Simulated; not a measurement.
The slab is alpha-Al2O3(0001), fully hydroxylated, (sqrt3 x sqrt3)R30 cell, 3 oxygen layers, lowest OH layer fixed; cell 8.3 x 8.3 Å at 120°; about 4 Å thick over the host's atoms, 18 atoms held. These are PBE-D3(BJ) (plane waves to 420 eV, PAW) values and carry that method's errors. k mesh 1 x 1 x 1. The slab states were run without spin polarisation. Slab thickness, cell and mesh are as stated and are not converged limits. Barriers come from a climbing-image nudged elastic band between relaxed ends, or a saddle search from its top (force threshold 0.05 eV/Å), without zero-point or thermal terms. The saddle order is not shown. The ends were relaxed from one prepared geometry each.

Structure at the top of the path for: H2O attacks the fragment of BF3 (twice exchanged) and HF forms, starting from the surface left by an earlier step (the surface fragment of BF3 exchanges a second ligand with a neighbouring O-H group), after HF has left.

```
CELL_PARAMETERS angstrom
      7.16970     4.13943     0.00000
     -7.16970     4.13943     0.00000
      0.00000     0.00000    22.50000
ATOMIC_POSITIONS crystal
  O  0.20547 0.09546 0.27701
  O  0.20070 0.48246 0.28782
  O  0.55086 0.12208 0.27512
  O  0.23296 0.77351 0.27694
  O  0.55371 0.43909 0.27350
  O  0.90354 0.12035 0.27626
  O  0.54410 0.76438 0.27213
  O  0.86044 0.43339 0.27146
  O  0.89008 0.78662 0.27325
  Al 0.99764 0.34339 0.23758
  Al 0.32736 0.99520 0.23819
  Al 0.66699 0.66511 0.23439
  Al 0.00030 0.00517 0.22200
  Al 0.33684 0.66994 0.21639
  Al 0.65803 0.32727 0.21990
  O  0.10634 0.23695 0.18131
  O  0.10451 0.54193 0.17896
  O  0.43219 0.20427 0.17880
  O  0.12469 0.89683 0.17976
  O  0.45706 0.56250 0.17808
  O  0.79198 0.22974 0.17877
  O  0.43535 0.89583 0.17866
  O  0.76621 0.56264 0.17794
  O  0.77018 0.87453 0.17936
  Al 0.99826 0.66843 0.13772
  Al 0.33171 0.33263 0.13744
  Al 0.66710 0.00158 0.13779
  Al 0.99486 0.33064 0.12291
  Al 0.32790 0.99738 0.12307
  Al 0.66172 0.66367 0.12154
  O  0.23306 0.12421 0.08230
  O  0.22081 0.43602 0.08439
  O  0.55410 0.10368 0.08482
  O  0.20515 0.77738 0.08189
  O  0.53922 0.44281 0.08196
  O  0.87221 0.11037 0.08212
  O  0.56726 0.79207 0.08221
  O  0.89931 0.45803 0.08255
  O  0.88799 0.77123 0.08466
  H  0.30653 0.17830 0.04677
  H  0.22514 0.39561 0.04453
  H  0.55925 0.06454 0.04485
  H  0.27635 0.71219 0.08150
  H  0.61108 0.37823 0.08169
  H  0.94378 0.04553 0.08186
  H  0.64089 0.84768 0.04682
  H  0.97098 0.51180 0.04670
  H  0.89624 0.73586 0.04444
  H  0.28856 0.23044 0.27958
  H  0.62307 0.05860 0.27761
  H  0.60790 0.42933 0.31058
  H  0.96655 0.13864 0.31400
  H  0.50682 0.70680 0.31098
  H  0.91739 0.56890 0.27273
  H  0.90448 0.81984 0.31477
  B  0.21434 0.63810 0.31543
  F  0.04071 0.58588 0.37044
  O  0.34345 0.71212 0.37253
  H  0.18911 0.65694 0.39208
  H  0.40772 0.84806 0.36999
```

```
Item                                                                             Result
-----------------------------------------------  --------------------------------------
Forward barrier                                                                 1.48 eV
Backward barrier                                                                1.26 eV
Steps of the saddle search                                                           14
Barrier without the D3 term at these geometries                                 1.48 eV
Cost of this run                                 about 21 core-minutes (a rough figure)
```
